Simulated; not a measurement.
A short convergence ladder for InTe (Fm-3m, 2 atoms in the cell)

```xyz
2
Lattice="0.0000 3.1042 3.1042 3.1042 0.0000 3.1042 3.1042 3.1042 0.0000" Properties=species:S:1:pos:R:3 pbc="T T T"
In     0.0000     0.0000     0.0000
Te     3.1042     3.1042     3.1042
```

Base method: LDA (PW92), default PAW files made with PBE (plane waves).

Base settings: basis.ecutwfc = 420 eV; kpoints.mp_grid.grid = 9 9 9; hamiltonian.xc = lda; hamiltonian.pseudopotentials = {kind: paw} (the program's default PAW files); scf.occupations.method = fermi_dirac; scf.occupations.width = 0.1 eV.

The count of work is k-points × plane waves × bands × iterations; it is no time. 

**The cutoff for other potential files**

Level: DFT, LDA (PW92), plane waves, harder PAW files (source: dft) made with PBE.

In this ladder: hamiltonian.pseudopotentials = {kind: paw, source: dft}.

The second cell is the first with its lattice scaled by 0.98.

The mesh stays at the base's, so the ladder's end is converged at best in this setting alone.

The first pressure column holds the program's estimate of the finite-basis (Pulay) stress, which hides part of the cutoff error; the other is without it.

Only quantities that move along the ladder and can be compared are tabulated.

```csv
basis.ecutwfc,free energy less the last step's (meV/atom),energy of the compressed cell less the first (meV/atom),pressure (GPa),pressure without the Pulay estimate (GPa),count of work / last
320 eV,14063.40,-110.69,-3.94,-356.36,0.10
390 eV,2815.10,-1.34,-2.71,-96.86,0.14
495 eV,176.10,-11.25,-2.33,-11.44,0.20
605 eV,5.38,-10.63,-2.31,-2.66,0.28
710 eV,0.87,-10.58,-2.31,-2.32,0.36
850 eV,0.59,-10.58,-2.31,-2.32,0.46
1065 eV,0.11,-10.58,-2.31,-2.31,0.64
1420 eV,0.00,-10.58,-2.31,-2.31,1.0
```

Coarsest basis.ecutwfc that holds the free energy within 0.5 meV/atom of the last step, with all finer ones: 1065 eV; the step before is off by 0.59 meV/atom.

Coarsest basis.ecutwfc that holds the pressure within 0.5 GPa of the last step, with all finer ones: 390 eV, at 0.14 of the last step's count of work; the step before is off by 1.6 GPa.

Coarsest basis.ecutwfc that holds the energy of the compressed cell less the first within 2 meV/atom of the last step, with all finer ones: 495 eV, at 0.20 of the last step's count of work; the step before is off by 9.2 meV/atom.

The energy difference between the two cells stays within 1 meV/atom of the last step's from 495 eV on, the total only from 710 eV on: much of the error is common to both cells and cancels.

At the lowest cutoff the pressure without the Pulay estimate lies 354 GPa under the last step's, the usual sign of Pulay stress in an incomplete plane-wave basis.

On the base run: the starting cell comes from a database of computed structures (which also holds hypothetical and non-ambient phases and stackings), without a prior relaxation at this level. Its lattice was rescaled by up to half a per cent.

Keys are those of the program.
